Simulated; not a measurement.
A periodic cell of GaN (wurtzite) whose third vector is tilted, so that it holds one planar fault; atoms relaxed along the normal.

```xyz
24
Lattice="3.2183 0.0000 0.0000 1.6092 5.9380 0.0000 1.0728 -1.9111 14.7663" Properties=species:S:1:pos:R:3 pbc="T T T"
Ga     0.0000    27.7810    12.9671
N      3.2183    33.8540    14.1503
Ga     3.2183     7.8188     0.4151
N      0.0000    30.6669    14.3466
Ga     0.0000     4.6317     0.6132
N      3.2183    10.7047     1.8084
Ga     3.2183    12.4486     2.7624
N      0.0000     7.5176     2.2862
Ga     0.0000     9.2616     3.1673
N      3.2183    15.3345     4.2763
Ga     3.2183    17.0785     5.1984
N      0.0000    12.1475     4.6873
Ga     0.0000    13.8915     5.6107
N      3.2183    19.9644     6.7159
Ga     3.2183    21.7084     7.6389
N      0.0000    16.7773     7.1260
Ga     0.0000    18.5213     8.0497
N      3.2183    24.5942     9.1567
Ga     3.2183    26.3382    10.0762
N      0.0000    21.4072     9.5645
Ga     0.0000    23.1512    10.4921
N      3.2183    29.2241    11.5999
Ga     3.2183    30.9681    12.4848
N      0.0000    26.0370    12.0013
```

k-points: Γ-centred 8×5×2 mesh; occupations: Fermi-Dirac, 0.050 eV; spin polarisation not allowed. No spin-orbit coupling.

Question: By how much is the crystal slipped, and what fault energy does the program with PBE give against the unslipped cell?

Answer: On the pyramidal I {10-11} plane the upper crystal moved by 10/12 of 1/3<11-20>, a shift of (2.68, 0.00) Å; the fault energy is 1600 mJ/m² at the held height of the stack.
